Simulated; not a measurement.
A geometry from early in the relaxation of the (111)B surface of zinc-blende BN, N-terminated, 2x2 cell from a buckled start (bottom of the slab: 3 H on 4 bottom sites).

```
CELL_PARAMETERS angstrom
      5.12629     0.00000     0.00000
     -2.56315     4.43950     0.00000
      0.00000     0.00000    26.50000
ATOMIC_POSITIONS crystal
  B  0.32841 0.17160 0.34838
  B  0.84319 0.17160 0.34838
  B  0.32841 0.65682 0.34838
  B  0.83333 0.66667 0.36232
  N  0.16667 0.33334 0.37032
  N  0.66957 0.33915 0.36902
  N  0.16087 0.83044 0.36903
  N  0.66957 0.83044 0.36902
  B  0.16667 0.33333 0.42927
  B  0.66667 0.33333 0.42927
  B  0.16667 0.83333 0.42927
  B  0.66667 0.83333 0.42927
  N  0.00000 0.00000 0.44901
  N  0.50000 0.00000 0.44901
  N  0.00000 0.50000 0.44901
  N  0.50000 0.50000 0.44901
  B  0.99981 0.99998 0.50835
  B  0.50037 0.00026 0.50846
  B  0.99993 0.50016 0.50835
  B  0.50043 0.50045 0.50828
  N  0.33351 0.16715 0.52791
  N  0.83363 0.16699 0.52808
  N  0.33352 0.66682 0.52795
  N  0.83338 0.66688 0.52803
  B  0.33428 0.16842 0.58743
  B  0.83384 0.16700 0.58788
  B  0.33463 0.66696 0.58750
  B  0.83253 0.66676 0.58751
  N  0.16864 0.33475 0.60667
  N  0.66633 0.33383 0.60655
  N  0.16733 0.83457 0.60608
  N  0.66686 0.83336 0.60667
  B  0.17935 0.33977 0.67062
  B  0.66176 0.33983 0.67032
  B  0.16707 0.83492 0.66954
  B  0.66299 0.82290 0.67028
  N  0.00220 0.00006 0.68155
  N  0.49879 0.00066 0.68124
  N  0.00218 0.50218 0.68111
  N  0.49742 0.49936 0.68432
  H  0.33056 0.16943 0.30310
  H  0.83887 0.16944 0.30310
  H  0.33056 0.66113 0.30310
```

Slab: 43 atoms, 10.4 Å thick at the start with caps and adatoms (thin: gaps and levels are the slab's own); k 5x5x1, smearing 0.025 eV, dipole-corrected; one frame; relaxed from a single buckled start, so lower structures may exist; spin-polarised, no spin-orbit, no U.

Problem. Which of the free atoms feel forces over a third of the largest in PBE, and what are they? Held atoms (counted from 1): 9, 10, 11, 12, 13, 14, 15, 16.

Solution. 

```json
[
 {"atom": "B33", "Fx (eV/Å)": "-0.99", "Fy": "-0.60", "Fz": "0.25"},
 {"atom": "N40", "Fx (eV/Å)": "0.70", "Fy": "0.37", "Fz": "0.39"},
 {"atom": "B36", "Fx (eV/Å)": "-0.19", "Fy": "0.75", "Fz": "0.40"},
 {"atom": "N29", "Fx (eV/Å)": "-0.34", "Fy": "-0.18", "Fz": "-0.74"},
 {"atom": "B34", "Fx (eV/Å)": "0.57", "Fy": "-0.35", "Fz": "0.34"},
 {"atom": "N6", "Fx (eV/Å)": "0.00", "Fy": "-0.73", "Fz": "0.01"},
 {"atom": "N7", "Fx (eV/Å)": "0.63", "Fy": "0.36", "Fz": "0.01"},
 {"atom": "N8", "Fx (eV/Å)": "-0.63", "Fy": "0.36", "Fz": "0.01"},
 {"atom": "N32", "Fx (eV/Å)": "0.02", "Fy": "0.25", "Fz": "-0.61"},
 {"atom": "N30", "Fx (eV/Å)": "0.28", "Fy": "-0.05", "Fz": "-0.58"},
 {"atom": "N31", "Fx (eV/Å)": "0.03", "Fy": "-0.08", "Fz": "-0.53"},
 {"atom": "N38", "Fx (eV/Å)": "0.48", "Fy": "0.09", "Fz": "-0.02"},
 {"atom": "N37", "Fx (eV/Å)": "-0.46", "Fy": "0.11", "Fz": "-0.01"},
 {"atom": "B25", "Fx (eV/Å)": "0.00", "Fy": "-0.07", "Fz": "0.43"},
 {"atom": "B27", "Fx (eV/Å)": "-0.10", "Fy": "0.03", "Fz": "0.42"},
 {"atom": "B28", "Fx (eV/Å)": "0.10", "Fy": "0.02", "Fz": "0.39"}
]
```
